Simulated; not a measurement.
Start from Rb in the bcc (W type) structure (space group Im-3m, No. 229; relaxed with 0.1 eV smearing).

```
Rb
1.0
   -2.83758     2.83758     2.83758
    2.83758    -2.83758     2.83758
    2.83758     2.83758    -2.83758
Rb
1
Direct
  0.00000   0.00000   0.00000
```

Cartesian axes are those of the cell as printed.

Level of theory: PBE (plane waves to 420 eV, PAW, without spin-orbit coupling).

The change: tensor shear ε_xy = +0.86 % (engineering shear γ = 0.0172); the atoms relax in the strained cell.

**Question.** Estimate the effect on the energy relative to the base.

**Answer.** The energy is nearly the same.

**Question.** Estimate the effect on the stress.

**Answer.** The stress (xx, yy, zz, yz, xz, xy; compression positive) amounts to (0.0, 0.0, 0.0, 0.0, 0.0, 0.0) GPa.

No phonon test of stability was made. All final runs are without spin polarisation.

The program is a code for electronic structure.
